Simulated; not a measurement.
# As: 1 layer

Take As in the A7 type structure (space group R-3m, No. 166; a = 3.746 Å, c = 9.752 Å (hexagonal axes); layered) as the base.

It is then changed as follows: a free-standing slab of 1 layer (2 atoms, 2 a layer) is cut normal to the stacking axis, with 15 Å of vacuum and the in-plane cell relaxed.

Method: PBEsol-D3(BJ), no spin-orbit coupling. Γ-centred 15×15×1 mesh, Fermi–Dirac width 0.05 eV, for the changed cell.

```csv
quantity,base,changed,shift
layer's space group (with vacuum),–,P-3m1 (No. 164),–
shortest interatomic distance,2.518 Å,2.464 Å,-0.054 Å
band gap,zero,1.40 eV,–
gap character,–,"indirect, Γ → Γ–M (62 % along)",–
"valence-band top at Γ (three highest levels, from the VBM)",–,"0.00, 0.00, -0.93 eV",–
excess energy per area of both faces (slab less bulk energy over the cell's area: twice a surface energy),–,0.97 J/m²,–
thickness between the outermost nuclei,–,1.40 Å,–
in-plane lattice parameter a,3.746 Å,3.517 Å,-0.2283 Å
```

Final structure:

```
As
1.0
    3.51744     0.00000     0.00000
    1.75872     3.04619     0.00000
    0.00000     0.00000    16.28897
As
2
Cartesian
  3.51744   2.03080   7.44672
  3.51744   0.00000   8.84225
```

Slab and bulk use different k-meshes, which limits the precision of the excess energy. Stability against distortions was not tested. k-point labels follow each cell's own Brillouin zone.
